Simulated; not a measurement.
The reference is La2O3 (space group P-3m1, No. 164; a = 3.940 Å, c = 6.188 Å).

Method: PBE/PAW, scalar-relativistic without spin-orbit coupling, earlier PAW set.

Base values:

Gap character: indirect, L → M
Gap between the host's bands: 3.83 eV

Now apply this change: hole doping at 3.0×10^21 cm⁻³ (0.250 per cell), with a uniform compensating background at fixed cell and a 300 K Fermi–Dirac width.

**Question.** What happens to the Fermi level from band edge, gap character and gap between the host's bands?

**Answer.** The Fermi level relative to the doped band's edge (positive inside the band; to 0.05 eV) comes out as +0.05 eV; the gap character goes from indirect, L → M to indirect, H–A (21 % along) → M; the gap between the host's bands grows by 0.16 eV (3.83 eV → 3.99 eV).

Carriers are added with a uniform compensating background; total energy and stress of such cells depend on the potential's zero and are not compared; many-body gap narrowing is missing at this level. The runs are not spin-polarised, though holes in flat O 2p bands can become magnetic; neither this nor stability against distortions was tested.
